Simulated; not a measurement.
Starting geometry of a relaxation of a model of amorphous Ti20O42Ge, as a machine-learned potential (CHGNet) left it. It is a model cell: composition and starting density were chosen by hand, and all elements were melted together.

```yaml
crystal:
  lattice:
    - [9.20197, 0.00000, 0.00000]
    - [0.00000, 9.20197, 0.00000]
    - [0.00000, 0.00000, 9.20197]
  atoms:
    - { symbol: Ti, position: [0.34428, 0.06365, 0.09608] }
    - { symbol: Ti, position: [0.98329, 0.18124, 0.03979] }
    - { symbol: Ti, position: [0.10509, 0.31877, 0.56844] }
    - { symbol: Ti, position: [0.44543, 0.40754, 0.41561] }
    - { symbol: Ti, position: [0.02052, 0.51449, 0.86368] }
    - { symbol: Ti, position: [0.72004, 0.02452, 0.17521] }
    - { symbol: Ti, position: [0.79159, 0.51373, 0.43829] }
    - { symbol: Ti, position: [0.61601, 0.34336, 0.12441] }
    - { symbol: Ti, position: [0.03938, 0.86378, 0.00860] }
    - { symbol: Ti, position: [0.14410, 0.78238, 0.65970] }
    - { symbol: Ti, position: [0.80870, 0.08080, 0.73261] }
    - { symbol: Ti, position: [0.34961, 0.38609, 0.86266] }
    - { symbol: Ti, position: [0.66966, 0.39811, 0.75001] }
    - { symbol: Ti, position: [0.54129, 0.70865, 0.04237] }
    - { symbol: Ti, position: [0.20590, 0.37960, 0.16336] }
    - { symbol: Ti, position: [0.09647, 0.02331, 0.35541] }
    - { symbol: Ti, position: [0.45529, 0.03467, 0.47160] }
    - { symbol: Ti, position: [0.24675, 0.71539, 0.30315] }
    - { symbol: Ti, position: [0.48262, 0.91326, 0.78491] }
    - { symbol: Ti, position: [0.76899, 0.87093, 0.45994] }
    - { symbol: O, position: [0.94185, 0.17119, 0.84363] }
    - { symbol: O, position: [0.25039, 0.37056, 0.45647] }
    - { symbol: O, position: [0.89834, 0.99144, 0.32914] }
    - { symbol: O, position: [0.57587, 0.84027, 0.57055] }
    - { symbol: O, position: [0.09293, 0.88654, 0.81412] }
    - { symbol: O, position: [0.40223, 0.91969, 0.97065] }
    - { symbol: O, position: [0.94605, 0.40488, 0.48493] }
    - { symbol: O, position: [0.31404, 0.24462, 0.00820] }
    - { symbol: O, position: [0.15678, 0.54630, 0.25793] }
    - { symbol: O, position: [0.99694, 0.66947, 0.97957] }
    - { symbol: O, position: [0.29592, 0.52595, 0.97568] }
    - { symbol: O, position: [0.54762, 0.13096, 0.12989] }
    - { symbol: O, position: [0.68882, 0.56393, 0.60541] }
    - { symbol: O, position: [0.79623, 0.23291, 0.13067] }
    - { symbol: O, position: [0.17059, 0.36228, 0.75749] }
    - { symbol: O, position: [0.46292, 0.45915, 0.69136] }
    - { symbol: O, position: [0.32464, 0.02709, 0.30734] }
    - { symbol: O, position: [0.14671, 0.05042, 0.02923] }
    - { symbol: O, position: [0.05610, 0.60962, 0.68163] }
    - { symbol: O, position: [0.41972, 0.61300, 0.45015] }
    - { symbol: O, position: [0.16303, 0.83967, 0.46223] }
    - { symbol: O, position: [0.88208, 0.98222, 0.04325] }
    - { symbol: O, position: [0.65617, 0.41215, 0.33594] }
    - { symbol: O, position: [0.63376, 0.54067, 0.08412] }
    - { symbol: O, position: [0.82440, 0.69928, 0.37798] }
    - { symbol: O, position: [0.04906, 0.37681, 0.02635] }
    - { symbol: O, position: [0.37671, 0.02727, 0.65753] }
    - { symbol: O, position: [0.56400, 0.71507, 0.82975] }
    - { symbol: O, position: [0.64862, 0.01747, 0.82560] }
    - { symbol: O, position: [0.48961, 0.22140, 0.48268] }
    - { symbol: O, position: [0.56591, 0.33543, 0.91497] }
    - { symbol: O, position: [0.33505, 0.74486, 0.70316] }
    - { symbol: O, position: [0.83419, 0.46330, 0.83746] }
    - { symbol: O, position: [0.12700, 0.83978, 0.19543] }
    - { symbol: O, position: [0.10531, 0.21333, 0.23921] }
    - { symbol: O, position: [0.09027, 0.12318, 0.52595] }
    - { symbol: O, position: [0.73115, 0.24420, 0.64503] }
    - { symbol: O, position: [0.40031, 0.72526, 0.18515] }
    - { symbol: O, position: [0.86877, 0.92171, 0.62164] }
    - { symbol: O, position: [0.41457, 0.37682, 0.21971] }
    - { symbol: O, position: [0.63778, 0.00040, 0.36788] }
    - { symbol: O, position: [0.66282, 0.84237, 0.11659] }
    - { symbol: Ge, position: [0.50095, 0.65463, 0.63196] }
```

Computed with PBE, scalar-relativistic without spin-orbit coupling (plane waves to 420 eV, PAW). Sampling: the zone centre alone; Fermi-Dirac width 0.02 eV; no spin polarisation. The cell may change its shape at fixed volume.

Bonds are counted up to Ti-Ti 3.12 Å, Ti-O 2.54 Å, Ti-Ge 2.88 Å, O-O 1.58 Å, O-Ge 2.23 Å, Ge-Ge 2.81 Å. Two cations that share two anions don't count as bonded, nor two that share one unless they lie closer than Ti-Ti 3.04 Å, Ti-Ge 2.80 Å, Ge-Ge 2.57 Å.

Problem. What does the relaxation do?

Solution. The energy falls by 29 meV/atom in 33 steps, and the largest force component goes from 0.54 to 0.016 eV/Å. The calculation finished and met its thresholds. Stress components of up to 0.6 GPa stay. Mean coordination at one set of cut-offs (metal atoms count anions alone where O, N, F or Cl are present): Ti 5.10 to 5.35, O 2.57 to 2.69, Ge 6.00 to 6.00.

Problem. Which 6 atoms move most, and how (Å, apart from the cell's own change and a common shift)?

Solution. 
```json
[
 {"atom": "O50", "dx": "0.82", "dy": "0.55", "dz": "0.43"},
 {"atom": "O22", "dx": "0.69", "dy": "-0.74", "dz": "-0.08"},
 {"atom": "O38", "dx": "-0.33", "dy": "0.01", "dz": "0.90"},
 {"atom": "O57", "dx": "0.44", "dy": "-0.52", "dz": "0.54"},
 {"atom": "Ti11", "dx": "0.46", "dy": "-0.41", "dz": "0.55"},
 {"atom": "Ti17", "dx": "0.02", "dy": "0.80", "dz": "-0.12"}
]
```
